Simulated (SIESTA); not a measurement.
SIESTA run on TiCo (Pm-3m, 2 atoms in the cell): self-consistent single point.

Method: SIESTA with LDA PW92, numerical atomic orbitals DZP, PseudoDojo LDA standard norm-conserving potentials (rewritten from UPF to PSML).

```
CELL_PARAMETERS angstrom
      2.95505     0.00000     0.00000
      0.00000     2.95505     0.00000
      0.00000     0.00000     2.95505
ATOMIC_POSITIONS crystal
  Ti 0.00000 0.00000 0.00000
  Co 0.50000 0.50000 0.50000
```
Moments meant for the start (each program seeds them in its own way; μB, in the order of the atoms Ti Co): 1.0 3.0.

Reference input (self-consistent single point, DFT, GGA PBE, numerical atomic orbitals DZP, PseudoDojo PBE standard norm-conserving potentials (rewritten from UPF to PSML)): XC.functional = GGA; XC.authors = PBE; potentials = PseudoDojo PBE standard; PAO.BasisSize = DZP; PAO.EnergyShift = 0.01 Ry; MeshCutoff = 350 Ry; kgrid.MonkhorstPack = 8 8 8; OccupationFunction = MP; OccupationMPOrder = 0; ElectronicTemperature = 0.1 eV; Spin = polarized; DM.InitSpin = [1 +1.00, 2 +3.00]. This run's input differs from it in these lines:

```diff
@@ -1,2 +1,2 @@
-# files in the folder: Ti.psml Co.psml (PseudoDojo PBE standard)
+# files in the folder: Ti.psml Co.psml (PseudoDojo LDA standard)
 SystemName  TiCo
@@ -22,4 +22,4 @@
 
-XC.functional                GGA
-XC.authors                   PBE
+XC.functional                LDA
+XC.authors                   PW92
 PAO.BasisSize                DZP
```

Output (repeated stretches shortened):

```
        iscf     Eharris(eV)        E_KS(eV)     FreeEng(eV)     dDmax    Ef(eV) dHmax(eV)
   scf:    1    -5680.060437    -5746.494548    -5746.507729  0.775176 -3.661127 33.244971
     spin moment: {S} , |S| = {        0.0        0.0    1.79200 }     1.79200
   scf:    2    -5758.508417    -5769.483783    -5769.487661  0.387124 -4.612170 10.259994
     spin moment: {S} , |S| = {        0.0        0.0    1.03231 }     1.03231
   scf:    3    -5772.270175    -5771.329194    -5771.334533  0.058000 -4.746525  6.376437
     spin moment: {S} , |S| = {        0.0        0.0    1.06462 }     1.06462
   [... lines left out ...]
     spin moment: {S} , |S| = {        0.0        0.0   -0.00055 }    -0.00055
   scf:   36    -5772.627100    -5772.627099    -5772.636233  0.000131 -5.431084  0.000157
     spin moment: {S} , |S| = {        0.0        0.0   -0.00001 }    -0.00001
   scf:   37    -5772.627100    -5772.627100    -5772.636233  0.000021 -5.431062  0.000120
     spin moment: {S} , |S| = {        0.0        0.0    0.00004 }     0.00004
   scf:   38    -5772.627100    -5772.627100    -5772.636233  0.000002 -5.431061  0.000047
     spin moment: {S} , |S| = {        0.0        0.0    0.00004 }     0.00004
SCF Convergence by DM+H criterion
max |DM_out - DM_in|         :     0.0000016340
max |H_out - H_in|      (eV) :     0.0000474971
SCF cycle converged after 38 iterations

Using DM_out to compute the final energy and forces

siesta: E_KS(eV) =            -5772.6271

siesta: E_KS - E_eggbox =     -5772.6271

siesta: Atomic forces (eV/Ang):
     1    0.000000   -0.000000    0.000000
     2    0.000000    0.000000   -0.000000
   Tot    0.000000    0.000000    0.000000
   Max    0.000000
   Res    0.000000    sqrt( Sum f_i^2 / 3N )
   Max    0.000000    constrained

Stress tensor Voigt[x,y,z,yz,xz,xy] (kbar):      165.99      165.99      165.99        0.00       -0.00       -0.00
(Free)E + p*V (eV/cell)    -5775.3097
Target enthalpy (eV/cell)    -5772.6362

siesta: Program's energy decomposition (eV):
siesta: FreeEng =     -5772.636233

   [... lines left out ...]
siesta: Cell volume =         25.804548 Ang**3
siesta:        -165.99449481       -165.99449480  kBar
   [... lines left out ...]
   2  8.329   0.935   0.131   0.008   1.004   1.004   1.004   0.174   0.174
              0.174   0.824   0.824   0.730   0.824   0.730  -0.036  -0.036

             -0.051  -0.036  -0.051

mulliken: Qtot =       14.500

Mulliken Atomic Populations:
Atom #   charge [q] valence [e]      Sz [e]  Species
     1    -0.342222   12.342222   -0.000105  Ti
     2     0.342222   16.657778    0.000142  Co
 Total    -0.000000                0.000038
```

The run converged in 38 iterations. Against the reference run the pressure goes from -0.76 to -16.60 GPa and the size of the net moment goes from 0.46 to 0.00 μB/atom.

The starting cell comes from a database of computed structures (which also holds hypothetical and non-ambient phases and stackings), without a prior relaxation at this level. Its lattice was rescaled by a random factor within 2.5 % of one. The starting moments vanished: the run ended non-magnetic, which need not be the lowest state. Values carry the incompleteness of an atom-centred basis. With a pressure of about -17 GPa the cell is away from its equilibrium volume at this level.

Cost on one core of a shared machine: roughly 90 s.
